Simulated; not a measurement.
```xyz
32
Lattice="-5.5502 5.5514 5.5514 5.5502 -5.5514 5.5514 5.5502 5.5514 -5.5514" Properties=species:S:1:pos:R:3 pbc="T T T"
Zn     5.6386     2.7677    -2.7677
Zn     5.6386     0.0080    -0.0080
Zn     5.6386    -2.7837     2.7837
Zn     2.6867     5.5594    -2.7677
Zn     0.0884     0.0080    -0.0080
Zn     2.7546     2.8185     0.0427
Zn     2.6867     0.0080     2.7837
Zn     5.5707     2.8185     2.7330
Zn     2.7546    -2.7330     5.5942
Zn     0.0205     5.5087     0.0427
Zn     0.0205     2.8185     2.7330
Zn     2.7546     5.5087     2.7330
Zn     0.0205    -0.0427     5.5942
Zn     2.6867     2.7677     5.5434
Zn    -2.7956     5.5087     2.7330
Zn    -2.8635     2.7677     5.5434
S      1.3875    -1.3879     4.1935
S      6.9377     1.4177     1.3879
S      1.3875     4.1636    -1.3580
Se    -1.3831     1.3879     4.1636
S      1.3875     1.4177     1.3879
S      4.1626     4.1636     1.3879
Se     4.1671     1.3879     4.1636
S     -4.1626     4.1636     4.1337
S     -1.3875     4.1636     1.3879
S      1.3875     6.9094     1.3879
S      1.3875     4.1636     4.1337
Se     4.1582    -4.1636     4.1636
S      1.3875     1.3580     6.9393
Se     4.1626     4.1636    -4.1636
Se     4.1582     1.3879    -1.3879
Se     4.1626    -1.3879     1.3879
```

The mixing enthalpy is taken against the end members in the zinc blende type, relaxed in the same cell and mesh.

Method: PBE (plane waves to 420 eV, PAW). Spin–orbit coupling is left out; PBE gaps are too small against experiment. Its k-point mesh 3×3×3, Fermi–Dirac width 0.01 eV.

Give the composition and order of this alloy cell, and its volume, bond lengths, mixing enthalpy and gap.

A 32-atom cell of Zn(S,Se) started in the zinc blende structure, site fractions S 0.625, Se 0.375, short-range order -0.24 among the nearest mixed sites (0 is random, a negative value favours unlike neighbours), space group P-4m2 at the end, an ordered arrangement that its symmetry holds.
* **volume per atom**: 21.38 Å³
* **S–Zn bonds**: 2.372 Å on average, from 2.367 to 2.375 (40)
* **Se–Zn bonds**: 2.459 Å on average, from 2.449 to 2.465 (24)
* **mixing enthalpy per site of the mixed sublattice**: 18 meV
* **departure of the mean lattice parameter from Vegard's line**: under 0.15 %, inside the noise of the relaxations
* **PBE gap over the mesh and listed points off it**: 1.59 eV
* **gap bowing from this cell (PBE)**: 0.4 eV
